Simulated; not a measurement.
The starting structures come from a database of crystals and need not be the phases stable at ambient conditions.

Tunnelling through a barrier is set by its complex band structure: the current falls as exp(−2κd) with the smallest κ.

Input:

```
ZnO
1.0
    3.22335     0.00000     0.00000
   -1.61168     2.79151     0.00000
    1.61168    -0.93050     2.63186
Zn O
1 1
Direct
  0.00000   0.00000   0.00000
  0.75000   0.25000   0.75000
```

The cell is taken as given; by r2SCAN it stands under a pressure of -0.6 GPa.

Transport runs along the normal of the first two printed cell vectors, the (111) plane of the conventional cell.

No gap correction and no spin-orbit coupling; mid-gap is the computed energy nearest the middle.

**Question.** Predict the band gap and the smallest decay constant κ at mid-gap from r2SCAN.

**Answer.** Gap 1.12 eV on a 12×12×12 mesh; κ = 0.116 1/Å, at the zone centre.
